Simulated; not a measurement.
Layer couplings of GaP

Some of 20 computed stackings. The model is E = E0 − Σ J_n ⟨s_i s_(i+n)⟩ a layer, n up to 3.

Methods: PBE (plane waves to 420 eV, PAW); HSE06 (plane waves to 420 eV, PAW). Geometries and values that name no level are of the first. Scalar-relativistic, without spin–orbit coupling; PBE gaps are too small against experiment. HSE06 ran on meshes of its own (6×6×3); its edges and gaps are taken over the mesh and over extra points off it, mostly where PBE has its edges.

```tsv
Hägg sequence	E − E(3C) (meV a layer)
-------+-+	+7.3
-+	+18.8
---++	+6.6
----+++	+4.6
----+--++	+7.6
-----+---+	+7.1
---+---++	+7.6
----+-++	+8.8
-----+-++	+7.9
```

Task: Fit the couplings to all stackings.

Result: J1 = +9.5, J2 = -0.5, J3 = -0.1 meV, rms error 0.0 meV a layer.
